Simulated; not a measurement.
# A computed series for Al2Cu: point defects

Take a 12-atom supercell of Al2Cu (space group I4/mcm, No. 140; a = 6.0594 Å, c = 4.8739 Å) at its relaxed geometry as the base.

One neutral defect a cell, atoms relaxed at fixed cell.

Calculations: DFT with PBE, PAW potentials and a 420 eV plane-wave cutoff, spin-orbit coupling left out, earlier PAW set.

```tsv
variant	largest displacement of a host atom from its site in the perfect cell	pressure
perfect supercell	–	0.0 GPa
Pt on a Cu site	0.09 Å	3.0 GPa
Li interstitial (started 1.74 Å from the nearest host atom)	0.91 Å	9.0 GPa
Mg on an Al site, unshaken start	0.20 Å	2.1 GPa
H interstitial (started 1.74 Å from the nearest host atom)	0.31 Å	3.1 GPa
Al vacancy	0.11 Å	-2.3 GPa
```

The cell is small, so the values are those of an ordered compound at a high defect concentration; dilute-limit values will differ. The supercell is a skewed doubling of the primitive cell, not the conventional cell, and leaves the Mg defect no symmetry even with the atoms on their ideal sites. The other defects started slightly shaken. The final runs are not spin-polarised.
